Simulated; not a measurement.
**What uniaxial strain ε_zz = −2.50 % does to InAs**

Take InAs in the zinc blende structure (space group F-43m, No. 216; a = 6.186 Å) as the base. Axes: x, y, z lie along the cube axes.

Modification: uniaxial strain ε_zz = −2.50 %, all other strain components held at zero; the atoms relax in the strained cell.

The values are results of DFT with PBE, PAW potentials and a 420 eV plane-wave cutoff, no spin-orbit coupling, not measurements. Settings: 9×9×9 k-points, 0.05 eV Fermi–Dirac smearing.

The volume per atom shrinks by 0.74 Å³ to 28.85 Å³ and the space group goes from F-43m (No. 216) to I-4m2 (No. 119). The shortest interatomic distance decreases by 2.2 pm to 265.7 pm and the energy increases by 4.2 meV/atom. The pressure (mean of the normal stresses, compression positive) goes from zero to 1.3 GPa and the band gap becomes 0.06 eV (base: zero) (uncertain: the edges found look like a band crossing or inverted bands; the changed cell). The stress (xx, yy, zz, yz, xz, xy; compression positive) amounts to (1.0, 1.0, 1.8, 0.0, 0.0, 0.0) GPa (rough).

Final structure:

```
CELL_PARAMETERS angstrom
      0.00000     3.09317     3.01584
      3.09317     0.00000     3.01584
      3.09317     3.09317     0.00000
ATOMIC_POSITIONS crystal
  In 0.00000 0.00000 0.00000
  As 0.25000 0.25000 0.25000
```

Without a gap, meshes like the base's 9×9×9 leave anisotropic stresses uncertain by several tenths of a GPa, and small strain energies with them. No phonon test of stability was made. The final runs are not spin-polarised. The zero or small gap of InAs can change with the level of theory.
